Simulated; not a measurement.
SiC: alloy series

Consider SiC in the wurtzite structure (space group P6_3mc, No. 186; a = 3.0760 Å, c = 5.0478 Å).

The other end (x = 1) is PtC in the wurtzite structure (space group P6_3mc, No. 186; a hypothetical phase, not in the database extracts checked): 12.72 Å³/atom, gap zero; this end may not be an ambient phase.

Pt replaces a fraction x of Si; each row is one arrangement (x, atoms in the cell, starting space group or random), fully relaxed.

Level of theory: PBEsol (plane waves to 420 eV, PAW, scalar-relativistic without spin-orbit coupling), earlier PAW set.

Notes on the quantities. mixing energy: to 0.01 eV only: unlike meshes or grids; against an end that may be hypothetical.

```
variant                          density  shortest interatomic distance  mixing energy
----------------------------  ----------  -----------------------------  -------------
base                          3.22 g/cm³                        1.883 Å              –
x(Pt) = 0.25, 8 atoms, P3m1   6.25 g/cm³                        1.857 Å  +0.07 eV/atom
x(Pt) = 0.5, 4 atoms, P3m1    9.02 g/cm³                            [?]            [?]
x(Pt) = 0.5, 8 atoms, Pmn2_1  9.00 g/cm³                        1.843 Å  +0.14 eV/atom
x(Pt) = 0.5, 8 atoms, P3m1    8.88 g/cm³                        1.884 Å  +0.06 eV/atom
```

**Question.** Complete the table.

**Answer.** 
- x(Pt) = 0.5, 4 atoms, P3m1, shortest interatomic distance: 1.844 Å
- x(Pt) = 0.5, 4 atoms, P3m1, mixing energy: +0.10 eV/atom

These are small ordered cells, not random alloys; other orderings at the same x differ. No phonon test of stability was made. All final runs are without spin polarisation. PtSi3C4 has a high density of states at the Fermi level and may be magnetic at this level.

The program is a first-principles code.
